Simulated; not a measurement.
Time series of an NVE run of MoSi2 (C11b type), cell Si36Mo18, begun in the crystal structure [in the run: it stayed crystalline; density 5.91 g/cm³, volume +6 % from the start crystal's; under uneven stress (diagonal components 1.3 GPa apart)]. Method: PBE (plane waves, PAW). Free energies are counted from the first row's. On the run's last frame a denser k-mesh moved the forces by 0.032 eV/Å rms, the static pressure by 0.08 GPa and the free energy by 1 meV/atom, which is about how far such values are converged.

```
t (fs)  F − F0 (eV)  E_kin (eV)  P (GPa)
------  -----------  ----------  -------
0.0           0.000      12.291     0.53
300.0         0.483      11.813     0.40
600.0         0.541      11.753     0.03
900.0         1.185      11.112     1.15
1200.0        1.003      11.291     0.64
1500.0        0.708      11.586     0.45
1800.0       -1.102      13.393    -0.22
2100.0        0.932      11.364     0.82
2400.0        0.294      12.001     0.49
2700.0        1.131      11.166     0.63
3000.0       -1.043      13.331    -0.64
3300.0        0.661      11.631     0.36
3600.0       -0.408      12.697     0.16
3900.0        1.179      11.116     0.26
4200.0        1.051      11.247     0.83
4500.0        0.099      12.196     0.56
4800.0       -0.677      12.969    -0.68
5100.0        0.062      12.231     0.12
5400.0        0.010      12.284    -0.05
5700.0        0.335      11.961     0.19
6000.0        1.521      10.775     0.79
6300.0        0.199      12.095    -0.22
6600.0       -0.722      13.017    -0.02
6900.0       -0.468      12.755     0.35
7200.0       -0.924      13.213    -0.39
7500.0        0.478      11.815    -0.15
7800.0       -0.318      12.611     0.15
8100.0       -0.177      12.471     0.43
8400.0        1.009      11.286    -0.04
8700.0       -0.137      12.432     0.36
9000.0       -0.158      12.455     0.10
9300.0        0.350      11.942     0.18
9600.0        0.647      11.647    -0.18
9900.0        0.792      11.504     0.22
```

### Question
Estimate the mean temperature and pressure of the run and judge its energy conservation.

### Answer
With 3N − 3 = 159 degrees of freedom, T = 2⟨E_kin⟩/((3N − 3)k_B) = 1747 ± 1 K over all steps; mean pressure 0.29 ± 0.02 GPa; F + E_kin drifts by 0.00 meV/atom per ps, negligible against the cell's kinetic energy of about 12 eV.
